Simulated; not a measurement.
## Alloy series in MgSe

Start from MgSe in the rock salt structure (space group Fm-3m, No. 225; a = 5.4722 Å).

The other end (x = 1) is MgPt in the rock salt structure (space group Fm-3m, No. 225; a hypothetical phase, not in the database extracts checked): 18.25 Å³/atom, gap zero; this end may not be an ambient phase.

Pt replaces a fraction x of Se; each row is one arrangement (x, atoms in the cell, starting space group or random), fully relaxed.

All numbers come from r2SCAN (plane waves to 500 eV, PAW, no SOC).

Candidates:
(a) x(Pt) = 0.25, 8 atoms, I4/mmm
(b) x(Pt) = 0.75, 8 atoms, Pm-3m
(c) x(Pt) = 0.25, 8 atoms, P4/mmm
(d) x(Pt) = 0.5, 8 atoms, P4/nmm

Before the change:

Shortest interatomic distance: 273.6 pm

Question: Order them by shortest interatomic distance, lowest first.

Answer: (d) x(Pt) = 0.5, 8 atoms, P4/nmm (259.7 pm), (b) x(Pt) = 0.75, 8 atoms, Pm-3m (267.1 pm), (a) x(Pt) = 0.25, 8 atoms, I4/mmm (268.8 pm), (c) x(Pt) = 0.25, 8 atoms, P4/mmm (270.3 pm)

Each cell is one ordered arrangement of few atoms, which overstates ordering effects compared with a random alloy. Spin-orbit coupling, missing from the scalar runs, can matter with Pt. No phonon test of stability was made. All final runs are without spin polarisation. The zero or small gap of Mg4Pt3Se and Mg2PtSe can change with the level of theory.

The program is a quantum-chemistry and plane-wave code.
